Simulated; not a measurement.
System: O vacancy in anatase TiO2 with all lengths changed by +1 % (charge state +2). Level of theory: PBE, PAW (plane waves to 420 eV).

The input:

Input:
```yaml
crystal:
  lattice:
    - [11.51023598, 0.0, 0.0]
    - [0.0, 11.51023598, 0.0]
    - [0.0, 0.0, 9.79770574]
  atoms:
    - { symbol: Ti, position: [-0.0000094, 0.166242, 0.2731495] }
    - { symbol: Ti, position: [-0.0002568, 0.5062389, 0.2584702] }
    - { symbol: Ti, position: [-0.000222, 0.8268852, 0.258523] }
    - { symbol: Ti, position: [0.3349757, 0.1667639, 0.2490522] }
    - { symbol: Ti, position: [0.3338449, 0.4992565, 0.2488348] }
    - { symbol: Ti, position: [0.3337753, 0.8338008, 0.2486919] }
    - { symbol: Ti, position: [0.6644381, 0.1665267, 0.2490845] }
    - { symbol: Ti, position: [0.665518, 0.4995346, 0.2486286] }
    - { symbol: Ti, position: [0.665464, 0.8339036, 0.2487086] }
    - { symbol: Ti, position: [-0.0035936, -0.0221534, -0.005422] }
    - { symbol: Ti, position: [-0.0036121, 0.353105, -0.0071129] }
    - { symbol: Ti, position: [0.0000719, 0.6666345, -0.0131857] }
    - { symbol: Ti, position: [0.3331728, 0.0002628, 0.0004231] }
    - { symbol: Ti, position: [0.3339052, 0.3330553, 0.0000305] }
    - { symbol: Ti, position: [0.3343321, 0.6665277, 0.0013861] }
    - { symbol: Ti, position: [0.6654947, 0.000084, 0.0002178] }
    - { symbol: Ti, position: [0.6664567, 0.3328784, 0.000565] }
    - { symbol: Ti, position: [0.6656226, 0.6666589, 0.0009235] }
    - { symbol: O, position: [-0.0002364, 0.5053417, 0.0440219] }
    - { symbol: O, position: [0.0000041, 0.8279224, 0.0441642] }
    - { symbol: O, position: [0.334182, 0.1666658, 0.0454939] }
    - { symbol: O, position: [0.3316161, 0.4994887, 0.0444726] }
    - { symbol: O, position: [0.331686, 0.8336056, 0.0443613] }
    - { symbol: O, position: [0.6654277, 0.1665951, 0.0456837] }
    - { symbol: O, position: [0.6684111, 0.4996413, 0.0442667] }
    - { symbol: O, position: [0.6674512, 0.8335494, 0.0442826] }
    - { symbol: O, position: [0.168827, 0.1669049, 0.3005461] }
    - { symbol: O, position: [0.1652622, 0.4946505, 0.2929987] }
    - { symbol: O, position: [0.1653252, 0.8381891, 0.2930087] }
    - { symbol: O, position: [0.4997489, 0.1663248, 0.2951063] }
    - { symbol: O, position: [0.4997855, 0.5000202, 0.294306] }
    - { symbol: O, position: [0.4996341, 0.8331716, 0.2943631] }
    - { symbol: O, position: [0.8305784, 0.1666619, 0.3004838] }
    - { symbol: O, position: [0.8343357, 0.4950781, 0.2929246] }
    - { symbol: O, position: [0.8342636, 0.838465, 0.2931506] }
    - { symbol: O, position: [-0.004648, 0.015819, 0.18651] }
    - { symbol: O, position: [-0.007973, 0.3163545, 0.1814986] }
    - { symbol: O, position: [-0.0000898, 0.6665868, 0.2166025] }
    - { symbol: O, position: [0.3332965, -0.0000524, 0.204827] }
    - { symbol: O, position: [0.3339355, 0.3331861, 0.2049401] }
    - { symbol: O, position: [0.3318217, 0.6665295, 0.2046126] }
    - { symbol: O, position: [0.6658263, -0.0000973, 0.2049373] }
    - { symbol: O, position: [0.6659477, 0.3332192, 0.2048824] }
    - { symbol: O, position: [0.6677703, 0.6666677, 0.2044726] }
    - { symbol: O, position: [-0.000297, 0.1666069, 0.4606438] }
    - { symbol: O, position: [-0.000297, 0.4991581, 0.4541549] }
    - { symbol: O, position: [-0.0001718, 0.8341218, 0.4543954] }
    - { symbol: O, position: [0.3353127, 0.1667143, 0.4584475] }
    - { symbol: O, position: [0.3330957, 0.5002302, 0.4550668] }
    - { symbol: O, position: [0.333039, 0.8331072, 0.4550228] }
    - { symbol: O, position: [0.664247, 0.166692, 0.4586777] }
    - { symbol: O, position: [0.6664999, 0.5004379, 0.4549284] }
    - { symbol: O, position: [0.6663523, 0.8328149, 0.4549405] }
    - { symbol: Ti, position: [0.1671141, 0.0007015, 0.7493353] }
    - { symbol: Ti, position: [0.1675035, 0.3326033, 0.7493735] }
    - { symbol: Ti, position: [0.1715157, 0.6665994, 0.7475019] }
    - { symbol: Ti, position: [0.4994931, -0.000966, 0.7509162] }
    - { symbol: Ti, position: [0.4999974, 0.3340141, 0.7508544] }
    - { symbol: Ti, position: [0.4997532, 0.6665437, 0.7483524] }
    - { symbol: Ti, position: [0.8319186, 0.0006154, 0.7495102] }
    - { symbol: Ti, position: [0.832288, 0.3328306, 0.7491831] }
    - { symbol: Ti, position: [0.8283579, 0.666765, 0.7478399] }
    - { symbol: Ti, position: [0.1731913, 0.1667051, 0.5021324] }
    - { symbol: Ti, position: [0.1693417, 0.4995586, 0.500657] }
    - { symbol: Ti, position: [0.1692188, 0.8338565, 0.5008906] }
    - { symbol: Ti, position: [0.4997249, 0.166636, 0.5042097] }
    - { symbol: Ti, position: [0.4996945, 0.499594, 0.5006773] }
    - { symbol: Ti, position: [0.4996158, 0.8335596, 0.5007091] }
    - { symbol: Ti, position: [0.826178, 0.1664448, 0.5023832] }
    - { symbol: Ti, position: [0.8301444, 0.4995328, 0.5007607] }
    - { symbol: Ti, position: [0.8300428, 0.8335704, 0.5007166] }
    - { symbol: O, position: [0.1676366, -0.0000051, 0.5455658] }
    - { symbol: O, position: [0.1674617, 0.3333648, 0.5457182] }
    - { symbol: O, position: [0.1664092, 0.6665203, 0.5428911] }
    - { symbol: O, position: [0.4996471, -0.0005434, 0.5463314] }
    - { symbol: O, position: [0.4999426, 0.3337407, 0.546149] }
    - { symbol: O, position: [0.4996316, 0.6665529, 0.5448095] }
    - { symbol: O, position: [0.8317798, -0.0001337, 0.5456426] }
    - { symbol: O, position: [0.832017, 0.3333057, 0.5455556] }
    - { symbol: O, position: [0.8333307, 0.6667166, 0.5432085] }
    - { symbol: O, position: [-0.0002886, -0.0031239, 0.7914726] }
    - { symbol: O, position: [-0.0001265, 0.3367167, 0.7915272] }
    - { symbol: O, position: [-0.0002333, 0.6662784, 0.7940265] }
    - { symbol: O, position: [0.3326571, -0.0007275, 0.7958577] }
    - { symbol: O, position: [0.3329267, 0.3338948, 0.7958957] }
    - { symbol: O, position: [0.3340186, 0.6669516, 0.7936075] }
    - { symbol: O, position: [0.6666446, -0.0004913, 0.7959343] }
    - { symbol: O, position: [0.6669432, 0.3338454, 0.7958543] }
    - { symbol: O, position: [0.66574, 0.6664719, 0.7936177] }
    - { symbol: O, position: [0.1677326, 0.1665558, 0.7072333] }
    - { symbol: O, position: [0.1677191, 0.5004353, 0.7044893] }
    - { symbol: O, position: [0.1672079, 0.8329286, 0.7044227] }
    - { symbol: O, position: [0.4995626, 0.1666448, 0.7067882] }
    - { symbol: O, position: [0.4996047, 0.5000723, 0.705373] }
    - { symbol: O, position: [0.4999844, 0.8331117, 0.7054138] }
    - { symbol: O, position: [0.8317482, 0.1666419, 0.7072558] }
    - { symbol: O, position: [0.8319147, 0.5003517, 0.7045527] }
    - { symbol: O, position: [0.8323243, 0.8327244, 0.7045238] }
    - { symbol: O, position: [0.1604167, 0.0060561, 0.9551633] }
    - { symbol: O, position: [0.1650583, 0.3248609, 0.9595829] }
    - { symbol: O, position: [0.1670266, 0.6666017, 0.9536349] }
    - { symbol: O, position: [0.4995336, -0.0002789, 0.9562437] }
    - { symbol: O, position: [0.4999866, 0.3337825, 0.9562419] }
    - { symbol: O, position: [0.4997519, 0.6662333, 0.9563924] }
    - { symbol: O, position: [0.8399219, -0.0000734, 0.9603812] }
    - { symbol: O, position: [0.8365918, 0.3261477, 0.955234] }
    - { symbol: O, position: [0.8328322, 0.6672125, 0.9537455] }
  symmetry: { detect: false }
basis:
  ecutwfc: 420
  ecutrho_ratio: 4
  xc_grid: 2
kpoints:
  mp_grid: { grid: [1, 1, 1] }
hamiltonian:
  xc: pbe
  dispersion: none
  pseudopotentials: { kind: paw }
total_charge: 2
scf:
  occupations: { method: fermi_dirac, width: 0.01 }
  n_extra_bands: 29
  lower_state_search: "off"
relax:
  f_tol: 0.025
  max_steps: 70
  adjacent_minimum: "off"
  escape_saddle: false
output:
  forces: true
```

What the program printed (shortened: later set-up and iteration lines, positions, band rows cut):

```
Relaxation: its limit of steps is 70 (relax.max_steps)
WARN dft: RAYON_NUM_THREADS=4 ignored (pool sized by the plan → 4); use --threads N
Pseudopotentials: kind: paw
Pseudopotential: Ti, paw, valence charge 12
Pseudopotential: O, paw, valence charge 6
Functional definition: PBE
Crystal: 107 atoms, lattice volume = 1298.054 Å³
Basis set: ecut = 420 eV, 25305 PW (Γ), exchange–correlation on 160×160×144 points (8 copies of the dense FFT grid, shifted against one another)
Bands: 457, of which v1, the nominal top of the filled ones, is band 428 counted from 1 (427 counted from 0)
Symmetry: 1 space group operations
k-points: 1
Initial density: superposition of atomic densities (neutral atoms scaled as one to the charged cell's electrons …
Initial wavefunctions: pseudopotential atomic-orbital guess
Eigensolver: davidson (1 slots, one band per worker (no LLC map))
Functional: x = pbe(κ = 0.804, μ = 0.2195149727645171), c = pbe(β = 0.06672455060314922)
SCF iter   1: F=—  HF=-130443.232283 eV  |F-HF|=—  |Δ(HF+E_count)|=         —  Δρ=5.38e-3  dr2=3.28e-1  ethr=1.77e-3  ⟨swp⟩=4.0  Hψ=1763  notcnv=0  defer=3
all-band conjugate gradients solve this SCF's bands
preconditioner: auto → Resta (q_TF=auto, 2.545 Å⁻¹)
SCF iter   2: F=—  HF=-130443.178870 eV  |F-HF|=—  |Δ(HF+E_count)|=   5.34e-2  Δρ=2.48e-3  dr2=6.73e-2  ethr=3.83e-5  ⟨swp⟩=2.0  Hψ=779  notcnv=0  defer=25
SCF iter   3: F=—  HF=-130443.184556 eV  |F-HF|=—  |Δ(HF+E_count)|=   5.69e-3  Δρ=1.47e-3  dr2=3.23e-2  ethr=7.86e-6  ⟨swp⟩=4.0  Hψ=722  notcnv=0  defer=25
SCF iter   4: F=—  HF=-130443.182363 eV  |F-HF|=—  |Δ(HF+E_count)|=   2.19e-3  Δρ=4.67e-4  dr2=5.11e-3  ethr=3.77e-6  ⟨swp⟩=2.0  Hψ=649  notcnv=0  defer=25
SCF iter   5: F=—  HF=-130443.182043 eV  |F-HF|=—  |Δ(HF+E_count)|=   3.20e-4  Δρ=2.65e-4  dr2=1.27e-3  ethr=5.97e-7  ⟨swp⟩=2.0  Hψ=674  notcnv=0  defer=25
SCF iter   6: F=—  HF=-130443.182219 eV  |F-HF|=—  |Δ(HF+E_count)|=   1.76e-4  Δρ=1.44e-4  dr2=4.11e-4  ethr=1.49e-7  ⟨swp⟩=2.0  Hψ=827  notcnv=0  defer=25
SCF iter   7: F=—  HF=-130443.182388 eV  |F-HF|=—  |Δ(HF+E_count)|=   1.70e-4  Δρ=6.52e-5  dr2=6.78e-5  ethr=4.80e-8  ⟨swp⟩=2.0  Hψ=715  notcnv=0  defer=25
SCF iter   8: F=—  HF=-130443.182413 eV  |F-HF|=—  |Δ(HF+E_count)|=   2.46e-5  Δρ=3.30e-5  dr2=1.83e-5  ethr=7.92e-9  ⟨swp⟩=2.0  Hψ=715  notcnv=0  defer=25
SCF iter   9: F=-130443.182421 eV  HF=-130443.182421 eV  |F-HF|=5.22e-7  |Δ(HF+E_count)|=   8.26e-6  Δρ=1.71e-5  dr2=5.39e-6  ethr=1.83e-9  ⟨swp⟩=4.0  Hψ=1432  notcnv=0
SCF 1 converged in 9 iterations: F = -130443.182421 eV  dr2 = 5.39e-6
relax step   1: F+E_penalty+E_count = -130443.18242066 eV  Δ(F+E_penalty+E_count) = +0.000e0 eV  max|allowed force component| = 1.326e0 eV/Å  Δτ_max = 0.0000 Å  (9 SCF iters, dr2 threshold 1.56e-5 eV, accepted)
density extrapolation: transplant  |δρ|_rms = 4.571e-2 e/Å³  SAD shift = 3.627e-2 e/Å³
SCF 2 converged in 6 iterations: F = -130443.352952 eV  dr2 = 3.76e-5
relax step   2: F+E_penalty+E_count = -130443.35295233 eV  Δ(F+E_penalty+E_count) = -1.705e-1 eV  max|allowed force component| = 5.610e-1 eV/Å  Δτ_max = 0.0843 Å  (6 SCF iters, dr2 threshold 1.00e-4 eV, accepted)
density extrapolation: transplant  |δρ|_rms = 4.566e-2 e/Å³  SAD shift = 1.175e-1 e/Å³
SCF 3 converged in 9 iterations: F = -130443.460070 eV  dr2 = 4.22e-6
relax step   3: F+E_penalty+E_count = -130443.46007033 eV  Δ(F+E_penalty+E_count) = -1.071e-1 eV  max|allowed force component| = 4.505e-1 eV/Å  Δτ_max = 0.2000 Å  (9 SCF iters, dr2 threshold 1.97e-5 eV, accepted)
density extrapolation: transplant  |δρ|_rms = 4.569e-2 e/Å³  SAD shift = 6.418e-2 e/Å³
SCF 4 converged in 7 iterations: F = -130443.557232 eV  dr2 = 2.24e-5
relax step   4: F+E_penalty+E_count = -130443.55723231 eV  Δ(F+E_penalty+E_count) = -9.716e-2 eV  max|allowed force component| = 1.793e-1 eV/Å  Δτ_max = 0.2000 Å  (7 SCF iters, dr2 threshold 3.63e-5 eV, accepted)
density extrapolation: transplant  |δρ|_rms = 4.574e-2 e/Å³  SAD shift = 6.482e-2 e/Å³
SCF 5 converged in 9 iterations: F = -130443.609892 eV  dr2 = 1.60e-6
relax step   5: F+E_penalty+E_count = -130443.60989223 eV  Δ(F+E_penalty+E_count) = -5.266e-2 eV  max|allowed force component| = 1.108e-1 eV/Å  Δτ_max = 0.2000 Å  (9 SCF iters, dr2 threshold 5.09e-6 eV, accepted)
density extrapolation: transplant  |δρ|_rms = 4.575e-2 e/Å³  SAD shift = 6.130e-2 e/Å³
SCF 6 converged in 9 iterations: F = -130443.626351 eV  dr2 = 1.16e-6
relax step   6: F+E_penalty+E_count = -130443.62635089 eV  Δ(F+E_penalty+E_count) = -1.646e-2 eV  max|allowed force component| = 1.231e-1 eV/Å  Δτ_max = 0.2000 Å  (9 SCF iters, dr2 threshold 1.94e-6 eV, accepted)
density extrapolation: transplant  |δρ|_rms = 4.576e-2 e/Å³  SAD shift = 2.908e-2 e/Å³
SCF 7 converged in 7 iterations: F = -130443.630407 eV  dr2 = 4.81e-6
relax step   7: F+E_penalty+E_count = -130443.63040719 eV  Δ(F+E_penalty+E_count) = -4.056e-3 eV  max|allowed force component| = 1.676e-2 eV/Å  Δτ_max = 0.0708 Å  (7 SCF iters, dr2 threshold 5.78e-6 eV, accepted)
SCF 8 converged in 5 iterations: F = -130443.630410 eV  dr2 = 9.68e-8
relax step   8: F+E_penalty+E_count = -130443.63040977 eV  Δ(F+E_penalty+E_count) = -2.588e-6 eV  max|allowed force component| = 1.646e-2 eV/Å  Δτ_max = 0.0000 Å  (5 SCF iters, accepted)
density extrapolation: transplant  |δρ|_rms = 4.577e-2 e/Å³  SAD shift = 9.729e-3 e/Å³
SCF 9 converged in 9 iterations: F = -130443.630156 eV  dr2 = 5.82e-8
relax step   9: F+E_penalty+E_count = -130443.63015598 eV  Δ(F+E_penalty+E_count) = +2.538e-4 eV  max|allowed force component| = 4.525e-2 eV/Å  Δτ_max = 0.0273 Å  (9 SCF iters, rejected (line search))
density extrapolation: transplant  |δρ|_rms = 4.578e-2 e/Å³  SAD shift = 5.514e-3 e/Å³
SCF 10 converged in 8 iterations: F = -130443.630661 eV  dr2 = 4.73e-8
the result that the run told at F = -130443.63040977 eV no longer stands …
relax step  10: F+E_penalty+E_count = -130443.63066144 eV  Δ(F+E_penalty+E_count) = -2.517e-4 eV  max|allowed force component| = 2.582e-2 eV/Å  Δτ_max = 0.0135 Å  (8 SCF iters, accepted)
density extrapolation: transplant  |δρ|_rms = 4.578e-2 e/Å³  SAD shift = 1.105e-2 e/Å³
SCF 11 converged in 7 iterations: F = -130443.630977 eV  dr2 = 4.13e-7
relax step  11: F+E_penalty+E_count = -130443.63097707 eV  Δ(F+E_penalty+E_count) = -3.156e-4 eV  max|allowed force component| = 6.976e-3 eV/Å  Δτ_max = 0.0142 Å  (7 SCF iters, dr2 threshold 6.43e-7 eV, accepted)
SCF 12 converged in 4 iterations: F = -130443.630977 eV  dr2 = 8.87e-8
relax step  12: F+E_penalty+E_count = -130443.63097722 eV  Δ(F+E_penalty+E_count) = -1.404e-7 eV  max|allowed force component| = 7.014e-3 eV/Å  Δτ_max = 0.0000 Å  (4 SCF iters, accepted)
SCF converged after 4 iterations
Stability not checked (too_few_readings)
Free energy (F): -130443.630977 eV
Harris-Foulkes:  -130443.630977 eV  (|F-HF|=1.85e-8)
Internal energy: -130443.630977 eV  (E = F + TS)
E sigma→0 (E₀):  -130443.630977 eV
Fermi energy:    7.559667 eV
--- Per-component energies (eV) ---
  E_band       = -8877.935157
  E_kinetic    = 22142.358492
  E_local      = -66707.228804  (includes V_loc(G=0)·N_el)
  E_nonlocal   = 3481.396265
  E_hartree    = 25894.862825
  E_xc         = -8750.364422
  E_vxc        = -11076.687950  (∫ρ·V_xc dr)
  E_paw        = -48821.182703  (= ΣΔE_a)
  E_vpaw       = -8507.670497  (= ΣTr[D̂ρ^β])
  E_aug_tail   = 0.180034  (compensation charges beyond the density's cutoff)
  E_ewald      = -57683.652665
  E_smearing   = -0.000000  (= −TS)
  E_closure    = -0.000000  (closes the sum)
  E_deformation_potential = 32.555519  (in the stress; not in F)
  Σ components = -130443.630977   (vs F -130443.630977, Δ=0.00e0)
  [band-id]    e_kinetic+e_local+e_nonlocal+2·e_hartree+e_vxc+e_vpaw+e_augmentation_tail = -8877.926809   (vs E_band -8877.935157, Δ=8.35e-3)
--- Forces (eV/Å), atoms counted from 1 ---
  atom   1  Ti     0.00044622     0.00003396    -0.00290050
  atom   2  Ti     0.00039714    -0.00272673     0.00070062
  atom   3  Ti    -0.00074041    -0.00015041     0.00032220
  atom   4  Ti     0.00176267    -0.00053734    -0.00117821
  atom   5  Ti    -0.00111877     0.00074622    -0.00047020
  atom   6  Ti    -0.00025451    -0.00055715    -0.00111284
  atom   7  Ti    -0.00047481    -0.00048710    -0.00259428
  atom   8  Ti     0.00092971     0.00182562    -0.00034408
  atom   9  Ti     0.00068303    -0.00142906    -0.00172725
  atom  10  Ti    -0.00022764     0.00050541     0.00031094
  atom  11  Ti    -0.00078254     0.00216338     0.00169644
  atom  12  Ti     0.00006573     0.00094911    -0.00172756
  atom  13  Ti    -0.00000822    -0.00205966     0.00035800
  atom  14  Ti    -0.00118762     0.00073448     0.00061539
  atom  15  Ti    -0.00094121     0.00260679     0.00043424
  atom  16  Ti    -0.00041843    -0.00103729     0.00044183
  atom  17  Ti     0.00026482     0.00044091    -0.00031246
  atom  18  Ti    -0.00113386     0.00146637    -0.00047111
  atom  19  O     -0.00111168    -0.00430880    -0.00082240
  atom  20  O      0.00185559     0.00450368    -0.00070851
  atom  21  O      0.00104853     0.00056541     0.00077485
  atom  22  O      0.00006799    -0.00277157     0.00102230
  atom  23  O      0.00044019     0.00225692     0.00087849
  atom  24  O      0.00081471     0.00115730     0.00102671
  atom  25  O      0.00082033    -0.00255745     0.00015487
  atom  26  O      0.00066274     0.00090567    -0.00035918
  atom  27  O     -0.00136540     0.00026525    -0.00064973
  atom  28  O      0.00013479     0.00025508    -0.00057230
  atom  29  O      0.00701355    -0.00011739     0.00223703
  atom  30  O     -0.00176274     0.00018063    -0.00085026
  atom  31  O      0.00041627    -0.00065778    -0.00020849
  atom  32  O      0.00111034     0.00080514     0.00095935
  atom  33  O      0.00045919    -0.00021001     0.00151597
  atom  34  O     -0.00160201    -0.00059543     0.00051853
  atom  35  O     -0.00567356    -0.00003761     0.00192354
  atom  36  O      0.00088996     0.00389908    -0.00067953
  atom  37  O     -0.00011233    -0.00108902    -0.00251951
  atom  38  O     -0.00165106    -0.00179533    -0.00022314
  atom  39  O     -0.00074010     0.00327643     0.00058171
  atom  40  O     -0.00114187    -0.00050945     0.00069201
  atom  41  O     -0.00192111    -0.00139859     0.00115221
  atom  42  O     -0.00018070     0.00299163    -0.00041519
  atom  43  O     -0.00088229    -0.00039723     0.00059709
  atom  44  O      0.00052899    -0.00206109    -0.00043228
  atom  45  O      0.00006175    -0.00135947    -0.00117961
  atom  46  O     -0.00006496    -0.00053811     0.00042255
  atom  47  O     -0.00082901     0.00009985    -0.00061790
  atom  48  O      0.00038979     0.00022445     0.00030682
  atom  49  O      0.00115226    -0.00078461     0.00054474
  atom  50  O      0.00173674     0.00099504     0.00022589
  atom  51  O     -0.00061089     0.00027205     0.00069551
  atom  52  O     -0.00128281     0.00088790     0.00073163
  atom  53  O     -0.00362910     0.00024279     0.00105757
  atom  54  Ti    -0.00005673    -0.00023812     0.00061811
  atom  55  Ti     0.00126722     0.00079329     0.00046395
  atom  56  Ti    -0.00202367    -0.00090941     0.00032610
  atom  57  Ti    -0.00016214    -0.00009967     0.00164415
  atom  58  Ti    -0.00054313     0.00073899    -0.00049579
  atom  59  Ti     0.00039466    -0.00083738     0.00208545
  atom  60  Ti     0.00011097    -0.00143614     0.00063579
  atom  61  Ti     0.00037673    -0.00010828     0.00003956
  atom  62  Ti     0.00154954    -0.00000119     0.00002839
  atom  63  Ti    -0.00131345    -0.00058015     0.00242252
  atom  64  Ti     0.00064768     0.00108271     0.00048480
  atom  65  Ti    -0.00213540    -0.00076861     0.00150123
  atom  66  Ti     0.00075027     0.00130392     0.00025548
  atom  67  Ti     0.00005471     0.00007651    -0.00029671
  atom  68  Ti    -0.00074531     0.00037313    -0.00103154
  atom  69  Ti    -0.00024080    -0.00149703     0.00182210
  atom  70  Ti     0.00047938    -0.00053801     0.00079794
  atom  71  Ti     0.00355382     0.00102693     0.00124929
  atom  72  O     -0.00109235     0.00050982    -0.00067774
  atom  73  O     -0.00017147    -0.00145642     0.00067687
  atom  74  O     -0.00082512     0.00064636    -0.00016593
  atom  75  O      0.00033863    -0.00008773    -0.00139613
  atom  76  O      0.00123250    -0.00121561     0.00054276
  atom  77  O     -0.00105174    -0.00007352    -0.00028175
  atom  78  O      0.00100966     0.00110699    -0.00043389
  atom  79  O     -0.00025869    -0.00087295    -0.00028003
  atom  80  O      0.00079356    -0.00172466     0.00003793
  atom  81  O     -0.00039946    -0.00039104    -0.00025421
  atom  82  O      0.00050004    -0.00135178    -0.00181799
  atom  83  O      0.00064477     0.00044926    -0.00050020
  atom  84  O      0.00014315    -0.00034794    -0.00082109
  atom  85  O     -0.00031793    -0.00016979    -0.00013176
  atom  86  O      0.00234167    -0.00013606    -0.00098060
  atom  87  O      0.00008685     0.00140748    -0.00055850
  atom  88  O      0.00073015    -0.00004495     0.00014736
  atom  89  O      0.00032232    -0.00059599     0.00019455
  atom  90  O      0.00083032     0.00065779    -0.00050739
  atom  91  O     -0.00067205    -0.00230896     0.00020346
  atom  92  O     -0.00071703     0.00221404    -0.00053621
  atom  93  O     -0.00125692    -0.00063464    -0.00027223
  atom  94  O     -0.00029085     0.00023077    -0.00043903
  atom  95  O      0.00091349     0.00025388    -0.00035121
  atom  96  O     -0.00047430     0.00138553    -0.00150297
  atom  97  O      0.00055455    -0.00051072    -0.00003619
  atom  98  O      0.00028354    -0.00019363    -0.00026126
  atom  99  O      0.00075209    -0.00031767    -0.00002131
  atom 100  O      0.00020693     0.00011254    -0.00083719
  atom 101  O      0.00447977     0.00030217    -0.00170987
  atom 102  O     -0.00049326     0.00068658    -0.00019334
  atom 103  O      0.00165189    -0.00062400     0.00003682
  atom 104  O     -0.00060512     0.00034283    -0.00014685
  atom 105  O      0.00114764    -0.00061771     0.00088630
  atom 106  O      0.00056134    -0.00020401     0.00143299
  atom 107  O     -0.00517678     0.00015359    -0.00144744
  max |Σ_I F_I| component: 4.42e-5 eV/Å
--- Band table ---
  band table: none
--- Relaxed structure (12 steps of the walk, 11 accepted, 0 SCFs on fresh bases) ---
  F+E_penalty+E_count = -130443.63097722 eV   max|allowed force component| = 7.014e-3 eV/Å
```
